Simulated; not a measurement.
(Si)n/(GaP)m (110) superlattices, zinc blende type

Atoms and period relaxed at a fixed in-plane lattice; gaps on the mesh and listed points. Materials are held in the type named, stable or not.

Calculation: PBE (plane waves to 420 eV, PAW). Spin–orbit coupling is left out; PBE gaps are too small against experiment.

```
n/m        in-plane lattice  period (Å)  PBE gap (eV)
---------  ----------------  ----------  ------------
(1) 1/1                  Si        3.90          0.00
(2) 1/3                  Si        7.80          0.86
(3) 1/7                  Si       15.60          1.19
(4) 1/9                  Si       19.51          1.24
(5) 2/2                  Si        7.78          0.90
(6) 2/4                  Si       11.68          1.06
(7) 3/3                  Si       11.67          0.86
(8) 3/15                 Si       35.11          1.05
(9) 4/2                  Si       11.65          0.79
(10) 4/4                 Si       15.55          0.90
(11) 6/2                 Si       15.51          0.73
(12) 13/1                Si       27.09          0.63
(13) 7/7            Si -1 %       27.36          0.71
(14) 7/7            Si -2 %       27.52          0.52
```
